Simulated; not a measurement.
## A computed series for SnS: response to strain

Consider SnS in the rock salt structure (space group Fm-3m, No. 225; a = 5.849 Å; a model cell). Axes: x, y, z lie along the cube axes.

Strains are applied to the cell and any free atomic positions relax; under biaxial strain the out-of-plane vector relaxes too.

Levels (PAW): PBE (420 eV, scalar-relativistic without spin-orbit coupling); PBEsol (420 eV, no SOC).

The base cell above is that of PBE; each level relaxes its own structures.

Notes on the quantities. energy relative to the base: free energy F.

```tsv
case	energy relative to the base, PBE	energy relative to the base, PBEsol
biaxial strain −2.03 %, plane normal [001], relaxed out of plane	+9.9 meV/atom	+11 meV/atom
biaxial strain −1.29 %, plane normal [001], relaxed out of plane	+3.9 meV/atom	+4.2 meV/atom
isotropic strain +4.63 %	+70 meV/atom	+75 meV/atom
uniaxial strain ε_yy = +0.90 %	+0.8 meV/atom	+0.9 meV/atom
```

The two levels differ by at most about 4.9 meV/atom. They put the cases in the same order.

Stability against distortions was not tested. The base started in P3_121 and relaxed to Fm-3m at this level. The final runs are not spin-polarised.
